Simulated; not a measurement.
System: cubic perovskite PbTiO3 (cubic high-temperature phase). Method: PBEsol (plane waves, PAW).

Input file:

Input:
```yaml
crystal:
  lattice:
    - [3.9193459626, 0.0, 0.0]
    - [0.0, 3.9193459626, 0.0]
    - [0.0, 0.0, 3.9193459626]
  atoms:
    - { symbol: Ti, position: [0.5, 0.5, 0.5] }
    - { symbol: Pb, position: [0.0, 0.0, 0.0] }
    - { symbol: O, position: [0.5, 0.0, 0.5] }
    - { symbol: O, position: [0.0, 0.5, 0.5] }
    - { symbol: O, position: [0.5, 0.5, 0.0] }
basis:
  ecutwfc: 520
  ecutrho_ratio: 4
  xc_grid: 2
kpoints:
  mp_grid: { grid: [8, 8, 8] }
hamiltonian:
  xc: pbesol
  dispersion: none
  pseudopotentials: { kind: paw }
scf:
  occupations: { method: fermi_dirac, width: 0.01 }
  convergence: { dr2_threshold: 0.0000000005 }
output:
  forces: true
  stress: true
  eigenvalues: true
```

The run printed, among other lines:

```
Crystal: 5 atoms, lattice volume = 60.206 Å³
Basis set: ecut = 520 eV, 1647 PW (Γ), exchange–correlation on 60×60×60 points (8 copies of the dense FFT grid, shifted against one another)
Bands: 27, of which v1, the nominal top of the filled ones, is band 22 counted from 1 (21 counted from 0)
Symmetry: 48 space group operations
Space group: Pm-3m (ITA 221), of the structure as read, at distance tolerance 3.9e-5 Å
k-points: 35 of 512
Functional: x = pbesol(κ = 0.804, μ = 0.12345679012345678), c = pbesol(β = 0.046)
SCF iter   1: F=—  HF=-15915.559914 eV  |F-HF|=—  |Δ(HF+E_count)|=         —  Δρ=1.76e-2  dr2=1.64e-1
SCF iter   2: F=—  HF=-15915.527419 eV  |F-HF|=—  |Δ(HF+E_count)|=   3.25e-2  Δρ=4.87e-3  dr2=1.59e-2
  ...
SCF iter   7: F=—  HF=-15915.524522 eV  |F-HF|=—  |Δ(HF+E_count)|=   4.51e-9  Δρ=9.45e-7  dr2=5.41e-10
SCF iter   8: F=-15915.524522 eV  HF=-15915.524522 eV  |F-HF|=5.46e-12  |Δ(HF+E_count)|=  1.89e-10  Δρ=1.90e-7  dr2=2.68e-11
SCF 1 converged in 8 iterations: F = -15915.524522 eV  dr2 = 2.68e-11
SCF converged after 8 iterations
Free energy (F): -15915.524522 eV
Internal energy: -15915.524522 eV  (E = F + TS)
E sigma→0 (E₀):  -15915.524522 eV
Fermi energy:    11.787517 eV
--- Forces (eV/Å), atoms counted from 1 ---
  atom   1  Ti     0.00000000     0.00000000     0.00000000
  atom   2  Pb    -0.00000000     0.00000000     0.00000000
  atom   3  O      0.00000000    -0.00000000     0.00000000
  atom   4  O      0.00000000     0.00000000     0.00000000
  atom   5  O      0.00000000     0.00000000     0.00000000
--- Stress (GPa, compression-positive) ---
       -0.000333       0.000000      -0.000000
        0.000000      -0.000333       0.000000
        0.000000       0.000000      -0.000333
  P = ⅓ Tr σ = -0.0003 GPa (-0.003 kbar)
```

The PAW data were made under PBE.

Note: held by symmetry at 0 K, a high-temperature phase can be a saddle point.

It cost very roughly 6 core-seconds of CPU time.
